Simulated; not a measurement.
Base system: SnSe in the rock salt structure (space group Fm-3m, No. 225; a = 6.061 Å; a model cell).

Computed with PBE/PAW, scalar-relativistic without spin-orbit coupling.

One change was made to it. Results:

```tsv
quantity	base	after
density	5.90 g/cm³	6.07 g/cm³
shortest interatomic distance	3.030 Å	3.001 Å
```

Q: What was done to the base?
A. pressure 1.5 GPa
B. pressure 0.7 GPa
C. pressure 0.3 GPa

A: A, pressure 1.5 GPa. For comparison, the density in the other runs: pressure 0.7 GPa gives 5.98 g/cm³; pressure 0.3 GPa gives 5.93 g/cm³.

Load acts through the strain it causes; cell and atoms are relaxed under it. Stability against distortions was not tested. The base started in P3_121 and relaxed to Fm-3m at this level. The final runs are not spin-polarised.
